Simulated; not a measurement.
# By hand: formation energy of N_i in Cu3N (Pm-3m)

This concerns the formation energy of N_i in Cu3N (Pm-3m). Reaction: 8 Cu3N (Pm-3m) + 1/2 N2 (gas) → cell A.

A: a supercell of 32 sites of Cu3N (Pm-3m) with N off the lattice sites (12 Cu at 2.64 Å); spin state with PBE: run without spin.

Method: PAW, neutral cells at 0 K with nuclei at rest, on structures from PBE. The program runs with its PAW set soft_1. Larger cells are relaxed from a start prepared with the learned potential CHGNet, on a coarser mesh till forces fall under 0.03 eV/Å, which some starts already meet. A dispersion term (D3(BJ), or D4 for r2SCAN) was computed beside these levels and is taken off wherever the name lacks it. Space groups of crystals are read within 0.01 Å. The d electrons get no Hubbard U. Mesh and cell size may move defect energies by 0.1 eV or more. The value holds for the reservoirs listed; other chemical potentials shift it. Cell A has symmetry Pm-3m within 0.02 Å and got no random move, so less symmetric positions, which may lie lower, weren't tried.

Total energies of the cells in eV, at zero smearing width. They compare only within one column; the weights balance every element.

```tsv
cell	atoms	weight	PBE
A: Cu3N:N_i	33	+1	-162446.59897
Cu3N (Pm-3m)	32	−1	-162066.84092
N2 (gas)	2	−1/2	-768.03289
```

PBE: (-162446.59897) − (-162066.84092) − 1/2 × (-768.03289) = 4.258 eV.
